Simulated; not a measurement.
The parent structure is HfO₂ in the fluorite structure (space group Fm-3m, No. 225; a = 5.098 Å). Axes: x, y, z lie along the cube axes.

Modification: uniaxial stress, 2 GPa tension along x, with the cell and atoms free to relax against it.

Levels (PAW): PBE (420 eV, no spin-orbit coupling); HSE06 (420 eV, no spin-orbit coupling).

The geometry is relaxed with PBE.

| Item | Result |
|---|---|
| PBE band gap | 3.72 eV |

Task: How does going to HSE06 change the band gap?

Result: The band gap increases by 1.594 eV to 5.32 eV.

Single points use the geometry relaxed with PBE. HSE06 was sampled on its mesh, a few special points and the semilocal edge points, so its gap is an upper bound. With Hf present, leaving out spin-orbit coupling can change the band edges. Load acts through the strain it causes; cell and atoms are relaxed under it. Beyond what the load breaks, stability against distortions was not tested. This is not the structure that HfO2 has at room temperature and ambient pressure.
